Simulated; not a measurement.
Base system: HgTe in the zinc blende structure (space group F-43m, No. 216; a = 6.510 Å).

Calculations: PBEsol, without spin-orbit coupling.

One change was made to it. Results:

```tsv
quantity	base	after
shortest interatomic distance	2.819 Å	2.646 Å
density	7.90 g/cm³	7.35 g/cm³
```

Task: What was done to the base?
(A) Te → S
(B) Te → I
(C) Te → Cr
(D) Te → Mo

Result: C, Te → Cr. For comparison, the shortest interatomic distance in the other runs: Te → S gives 2.544 Å; Te → I gives 3.071 Å; Te → Mo gives 2.560 Å.

The magnetic state is the one reached from the starting moments; the real material's order can differ, and small cells can't hold many antiferromagnetic ones. No phonon test of stability was made. As relaxed here, CrHg, HgI and HgMo are hypothetical phases, not in the database extracts checked. Spin-polarised in the final run: CrHg; the other runs are not. An odd electron count without spin: HgI. HgMo has a high density of states at the Fermi level and may be magnetic at this level.
